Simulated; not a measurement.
**PBE-D3(BJ) against r2SCAN+rVV10: TiS2, Ti → Sn**

Start from TiS2 in the CdI2 type structure (space group P-3m1, No. 164; a = 3.3605 Å, c = 5.5229 Å; layered, stacked along the Cartesian z axis).

(Cell as relaxed with PBE-D3(BJ).)

Levels (PAW, earlier PAW set): PBE-D3(BJ) (420 eV, no spin-orbit coupling); r2SCAN+rVV10 (500 eV, no SOC).

Each level relaxes its own structure.

```csv
base,PBE-D3(BJ),r2SCAN+rVV10
volume per atom,18.00 Å³,19.28 Å³
lattice parameter a,3.360 Å,3.410 Å
band gap,zero,0.13 eV
```

Modification: every Ti is replaced by Sn, then cell and atoms are relaxed.

```tsv
quantity	PBE-D3(BJ)	r2SCAN+rVV10
band gap	1.27 eV	…
volume per atom	22.57 Å³	…
gap character	indirect, K–Γ (87 % along) → k = (0, 0.400, 1/3) in the run's primitive reciprocal basis	…
```

**Question.** Given the PBE-D3(BJ) results, estimate those of r2SCAN+rVV10.

**Answer.** 
- band gap, r2SCAN+rVV10: 1.76 eV
- volume per atom, r2SCAN+rVV10: 23.09 Å³
- gap character, r2SCAN+rVV10: indirect, Γ → L–M (33 % along)

PBE-D3(BJ)'s band gap lies 0.49 eV below r2SCAN+rVV10's; PBE-D3(BJ)'s volume per atom lies 0.52 Å³ below r2SCAN+rVV10's (2.2 %); they disagree on the gap character. Neither level is exact; r2SCAN+rVV10 is the comparison here, not a measurement.

No phonon test of stability was made. The final runs are not spin-polarised. The zero or small gap of TiS2 can change with the level of theory.
